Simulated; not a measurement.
# H2O on the (111) surface of silicon (2x1 π-bonded chains, buckling started the other way; a constructed slab, bottom: 2 H on 2 bottom sites), one in a cell of 52 Å², started at the site 'hollow Si over Si at depth 4.2 Å'

Computed with PBE (plane waves to 420 eV, PAW).

Model: 39-atom slab, 12.2 Å thick at the start with caps and adatoms under the adsorbate (thin: gaps and levels are the slab's own), 3x3x1 mesh, Fermi-Dirac 0.01 eV, dipole correction, 20 atoms held, the rest relaxed; no symmetry held; no spin, no spin-orbit, no U, no dispersion correction. At the end no host atom lies within bonding distance. In PBE it is, or lies within 0.03 eV of, the lowest of the starts that converged.

```yaml
adsorption energy against H2O(g): -0.11 eV
change_of_the_step_from_the_bottom_to_the_top_vacuum_level_against_the_clean_slab: -0.29 eV
energy_released_by_relaxation: 0.91 eV
height of the binding atom over the mean of the host atoms within 0.3 Å of the top one: 4.684 bohr
nearest_host_atoms_of_the_binding_atom: Si at 3.62 Å, Si at 3.79 Å, Si at 4.01 Å
largest_move_of_a_host_atom: 0.02 Å
caution: the clean host was not checked against rearrangement in a larger or rattled cell
note: in the relaxation the adsorbate left its starting site by 1.5 Å
cost: about 40 core-minutes (a rough figure)
```

A negative adsorption energy means that the adsorbate is more stable on the surface than in its reference.
